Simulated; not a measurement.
ZnTe, alloy series

Base system: ZnTe in the zinc blende structure (space group F-43m, No. 216; a = 6.113 Å).

The other end (x = 1) is CdTe in the zinc blende structure (space group F-43m, No. 216): 35.25 Å³/atom, gap 1.17 eV.

Cd replaces a fraction x of Zn; each row is one arrangement (x, atoms in the cell, starting space group or random), fully relaxed.

Level of theory: r2SCAN/PAW, scalar-relativistic without spin-orbit coupling.

```json
[
 {"Cd fraction x": "0", "volume per atom (Å³/atom)": "28.560"},
 {"Cd fraction x": "0.25 (Cm, 8 atoms)", "volume per atom (Å³/atom)": "30.137"},
 {"Cd fraction x": "0.25 (R3m, 8 atoms)", "volume per atom (Å³/atom)": "30.164"},
 {"Cd fraction x": "0.333 (P3m1, 6 atoms)", "volume per atom (Å³/atom)": "?"},
 {"Cd fraction x": "1", "volume per atom (Å³/atom)": "35.249"}
]
```

Q: Fit V(x) = (1 − x) V(0) + x V(1) − b x(1 − x) with the ends held (b = 0 is Vegard's rule) to the rows shown and predict the withheld row.

A: Least squares on the printed values gives b = 0.44 Å³/atom, against 30.787 Å³/atom from the straight line alone (largest residual 0.014 Å³/atom); this predicts 30.691 Å³/atom, and the run gives 30.709 Å³/atom, 0.018 higher.

Each cell is one ordered arrangement of few atoms, which overstates ordering effects compared with a random alloy. Spin-orbit coupling, missing from the scalar runs, can matter with Te. Stability against distortions was not tested.
